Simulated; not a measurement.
# ZnCu2SnS4, response to strain

Base system: ZnCu₂SnS₄ (space group I-4, No. 82; a = 5.414 Å, c = 10.822 Å). Axes: x, y, z lie along a, b, c of the conventional cell.

Strains are applied to the cell and any free atomic positions relax; under biaxial strain the out-of-plane vector relaxes too.

Calculations: plane-wave PAW DFT at the r2SCAN level (unnamed code 500 eV), no spin-orbit coupling.

Notes on the quantities. energy relative to the base: free energy F; pressure: mean of the normal stresses, compression positive.

```json
[
 {"change": "base", "energy relative to the base": "0 meV/atom", "pressure": "0.00 GPa", "band gap": "0.47 eV"},
 {"change": "biaxial strain −1.12 %, plane normal [001], relaxed out of plane", "energy relative to the base": "+1.4 meV/atom", "pressure": "0.66 GPa", "band gap": "0.53 eV"},
 {"change": "biaxial strain +0.88 %, plane normal [001], relaxed out of plane", "energy relative to the base": "+0.8 meV/atom", "pressure": "-0.50 GPa", "band gap": "0.43 eV"},
 {"change": "biaxial strain +1.23 %, plane normal [001], relaxed out of plane", "energy relative to the base": "+1.6 meV/atom", "pressure": "-0.69 GPa", "band gap": "0.42 eV"},
 {"change": "biaxial strain +4.26 %, plane normal [001], relaxed out of plane", "energy relative to the base": "+18 meV/atom", "pressure": "-2.17 GPa", "band gap": "0.30 eV"},
 {"change": "uniaxial strain ε_zz = +5.63 %", "energy relative to the base": "+19 meV/atom", "pressure": "-3.78 GPa", "band gap": "0.32 eV"}
]
```

Whether these cells are dynamically stable was not tested. The final runs are not spin-polarised.
